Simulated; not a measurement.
SnS2 (P6₃mc, No. 186; structure not from a measured cell) was calculated with PBE (PAW).

Run with plane-wave cutoff 500 eV, scalar-relativistic PAW data made under PBE.

Computed at the level's own relaxed cell.

### Question
Estimate the equilibrium volume per atom, lattice parameter a and lattice parameter c that the calculation returns.

### Answer

- equilibrium volume per atom = 27.39 Å³/atom
- lattice parameter a = 3.702 Å
- lattice parameter c = 13.842 Å

Note: the relaxation could not lower the start's symmetry, so the cell can be a saddle point above a distorted one; the cell has widely spaced layers and the level no dispersion term, so their spacing and the moduli can rest on weak binding.

Spin–orbit coupling is not included.

Computed values are for the static lattice.

The program is a code for electronic structure.
